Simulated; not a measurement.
This concerns the formation energy of CaCu5 (P6/mmm) from the elements. Reaction: Ca (fcc) + 5 Cu (fcc) → CaCu5 (P6/mmm). Negative: the products are lower in energy. The value is per atom of the solid.

CaCu5 (P6/mmm), 6 atoms in the cell; this is a cell whose start was taken from, or built on, an entry of a structure database, and that this text hasn't matched to a measured one; spin state with PBE: run without spin, k-point mesh 12×12×12 on the run's own vectors.
```
CELL_PARAMETERS angstrom
      0.00000     0.00000     4.06071
      5.11302     0.00000     0.00000
     -2.55651     4.42801     0.00000
ATOMIC_POSITIONS crystal
  Ca 0.00000 0.00000 0.00000
  Cu 0.00000 0.33333 0.66667
  Cu 0.00000 0.66667 0.33333
  Cu 0.50000 0.50000 0.00000
  Cu 0.50000 0.50000 0.50000
  Cu 0.50000 0.00000 0.50000
```

Ca (fcc, Fm-3m), 1 atom in the cell, k-point mesh 18×18×18 on the run's own vectors. Conventional cell: a = b = c = 5.5264 Å, α = β = γ = 90.00°.

Cu (fcc, Fm-3m), 1 atom in the cell; spin state with PBE: run without spin, k-point mesh 28×28×28 on the run's own vectors. Conventional cell: a = b = c = 3.6298 Å, α = β = γ = 90.00°.

All numbers come from an electronic-structure code, plane waves with PAW, the program's default PAW set, cutoff 500 eV. The structures are at rest with PBE; other levels are single points on them. Neutral cells; Fermi-Dirac smearing of at most 0.10 eV in the solids, energies taken to zero width. The lattices are those relaxed with PBE, so at other levels the solids can be strained. A dispersion term (D3(BJ), or D4 for r2SCAN) was computed beside these levels and is taken off wherever the name lacks it. No zero-point or thermal terms. No structure search was made; lower ones may exist.

Q: What value does r2SCAN give?

A: -0.12 eV/atom, for Ca (fcc) + 5 Cu (fcc) → CaCu5 (P6/mmm).
